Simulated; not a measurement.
Starting geometry of a relaxation of a model of amorphous Hf$_{18}$O$_{37}$Cu$_{2}$, as a machine-learned potential (CHGNet) left it. It is a model cell: composition and starting density were chosen by hand, and all elements were melted together.

```yaml
crystal:
  lattice:
    - [9.02159, 0.00000, 0.00000]
    - [0.00000, 9.02159, 0.00000]
    - [0.00000, 0.00000, 9.02159]
  atoms:
    - { symbol: Hf, position: [0.21781, 0.28740, 0.78694] }
    - { symbol: Hf, position: [0.73823, 0.21063, 0.38717] }
    - { symbol: Hf, position: [0.54774, 0.03325, 0.66497] }
    - { symbol: Hf, position: [0.68882, 0.39760, 0.68823] }
    - { symbol: Hf, position: [0.96351, 0.46798, 0.33821] }
    - { symbol: Hf, position: [0.37906, 0.40682, 0.40144] }
    - { symbol: Hf, position: [0.31996, 0.56996, 0.07109] }
    - { symbol: Hf, position: [0.67974, 0.61079, 0.16028] }
    - { symbol: Hf, position: [0.49605, 0.18072, 0.97746] }
    - { symbol: Hf, position: [0.91642, 0.02702, 0.69368] }
    - { symbol: Hf, position: [0.98677, 0.61731, 0.89959] }
    - { symbol: Hf, position: [0.86539, 0.28794, 0.04298] }
    - { symbol: Hf, position: [0.10211, 0.95329, 0.98636] }
    - { symbol: Hf, position: [0.31148, 0.64734, 0.66156] }
    - { symbol: Hf, position: [0.11056, 0.10752, 0.39004] }
    - { symbol: Hf, position: [0.13680, 0.76340, 0.30665] }
    - { symbol: Hf, position: [0.63448, 0.73847, 0.81348] }
    - { symbol: Hf, position: [0.45287, 0.92674, 0.30231] }
    - { symbol: O, position: [0.22089, 0.59616, 0.85055] }
    - { symbol: O, position: [0.71756, 0.14253, 0.15830] }
    - { symbol: O, position: [0.11258, 0.72730, 0.06237] }
    - { symbol: O, position: [0.48172, 0.49750, 0.22371] }
    - { symbol: O, position: [0.78399, 0.75887, 0.99533] }
    - { symbol: O, position: [0.15317, 0.67928, 0.51554] }
    - { symbol: O, position: [0.59136, 0.98729, 0.88511] }
    - { symbol: O, position: [0.29095, 0.22504, 0.35216] }
    - { symbol: O, position: [0.89595, 0.05447, 0.45700] }
    - { symbol: O, position: [0.99118, 0.25753, 0.24620] }
    - { symbol: O, position: [0.25626, 0.93446, 0.42163] }
    - { symbol: O, position: [0.34098, 0.75349, 0.21383] }
    - { symbol: O, position: [0.44967, 0.21464, 0.74736] }
    - { symbol: O, position: [0.63356, 0.78317, 0.28943] }
    - { symbol: O, position: [0.86318, 0.38616, 0.52017] }
    - { symbol: O, position: [0.75343, 0.40704, 0.25538] }
    - { symbol: O, position: [0.52023, 0.64792, 0.98942] }
    - { symbol: O, position: [0.91032, 0.68542, 0.32020] }
    - { symbol: O, position: [0.53185, 0.56509, 0.69165] }
    - { symbol: O, position: [0.34283, 0.35779, 0.97995] }
    - { symbol: O, position: [0.43760, 0.83440, 0.69031] }
    - { symbol: O, position: [0.67847, 0.32843, 0.91913] }
    - { symbol: O, position: [0.42432, 0.05719, 0.14084] }
    - { symbol: O, position: [0.25036, 0.08907, 0.90641] }
    - { symbol: O, position: [0.80427, 0.58236, 0.76469] }
    - { symbol: O, position: [0.57511, 0.05782, 0.44049] }
    - { symbol: O, position: [0.73890, 0.87522, 0.65170] }
    - { symbol: O, position: [0.93072, 0.09251, 0.92633] }
    - { symbol: O, position: [0.02815, 0.37606, 0.87553] }
    - { symbol: O, position: [0.02072, 0.84426, 0.80180] }
    - { symbol: O, position: [0.57573, 0.34561, 0.48985] }
    - { symbol: O, position: [0.10447, 0.14440, 0.63343] }
    - { symbol: O, position: [0.89839, 0.51474, 0.08015] }
    - { symbol: O, position: [0.74063, 0.16909, 0.67123] }
    - { symbol: O, position: [0.07293, 0.96941, 0.21022] }
    - { symbol: O, position: [0.18345, 0.51553, 0.26755] }
    - { symbol: O, position: [0.27746, 0.42323, 0.60667] }
    - { symbol: Cu, position: [0.75053, 0.95075, 0.07630] }
    - { symbol: Cu, position: [0.79558, 0.78753, 0.46630] }
```

Computed with PBE, scalar-relativistic without spin-orbit coupling (plane waves to 420 eV, PAW). Sampling: the zone centre alone; Fermi-Dirac width 0.02 eV; no spin polarisation. The cell may change its shape at fixed volume.

Bonds are counted up to Hf-Hf 3.34 Å, Hf-O 2.92 Å, Hf-Cu 3.12 Å, O-O 1.58 Å, O-Cu 2.38 Å, Cu-Cu 2.90 Å. Two cations that share two anions don't count as bonded, nor two that share one unless they lie closer than Hf-Hf 3.25 Å, Hf-Cu 3.04 Å, Cu-Cu 2.82 Å.

Problem. What does the relaxation do?

Solution. The energy falls by 9 meV/atom in 9 steps, and the largest force component goes from 0.77 to 0.023 eV/Å. The calculation finished and met its thresholds. Stress components of up to 0.8 GPa stay. Mean coordination at one set of cut-offs (metal atoms count anions alone where O, N, F or Cl are present): Hf 6.39 to 6.39, O 3.27 to 3.27, Cu 3.00 to 3.00.

Problem. How do the atoms move (Å, apart from the cell's own change and a common shift)?

Solution. 
```csv
atom,dx,dy,dz
O32,-0.04,-0.17,0.11
O41,0.00,-0.15,-0.04
O30,0.01,-0.10,0.11
Cu57,0.11,0.01,0.06
O46,0.08,0.08,-0.04
Hf18,0.05,-0.10,0.01
O47,-0.09,0.04,-0.05
O28,-0.05,-0.03,0.08
Hf11,-0.06,0.06,0.01
O22,0.00,-0.06,-0.05
O51,0.07,0.01,0.04
O37,-0.03,0.02,-0.07
O19,-0.07,-0.02,0.02
Hf3,-0.05,0.04,-0.01
O44,0.03,-0.05,-0.03
O35,-0.05,0.04,-0.02
Hf15,0.06,0.02,0.03
Hf14,-0.02,0.03,0.05
O26,0.05,0.01,-0.03
Hf2,0.03,-0.03,-0.04
O48,0.04,0.04,0.02
O27,0.05,-0.03,0.02
O54,-0.02,-0.05,0.03
Cu56,0.02,-0.02,0.05
O38,-0.05,-0.02,0.02
O31,-0.01,0.05,-0.02
Hf4,0.02,0.00,-0.05
O21,0.04,0.03,0.02
Hf13,0.03,0.04,0.02
Hf17,-0.02,0.01,-0.05
O25,-0.01,0.03,-0.04
O50,0.05,0.02,-0.02
O20,-0.04,0.02,-0.03
Hf16,-0.03,0.04,0.01
Hf7,-0.04,-0.03,0.01
Hf5,-0.04,0.02,-0.01
O24,0.05,0.01,0.00
O49,0.01,-0.02,-0.04
O55,-0.03,0.03,0.00
O29,0.04,0.01,0.01
O33,0.03,-0.03,0.01
O45,0.02,0.03,0.03
Hf1,-0.03,0.02,-0.01
O43,-0.02,0.02,-0.03
O34,-0.04,0.00,-0.02
Hf6,-0.04,0.01,0.00
O42,0.03,0.03,0.00
Hf12,0.01,0.03,-0.02
O53,0.01,0.03,0.01
Hf9,0.00,-0.03,0.02
Hf8,-0.03,0.00,-0.02
O23,0.00,-0.02,-0.02
O52,-0.02,0.01,-0.02
O40,0.00,0.02,0.00
O39,-0.01,0.01,-0.01
O36,0.01,0.00,0.01
Hf10,0.01,0.01,-0.01
```
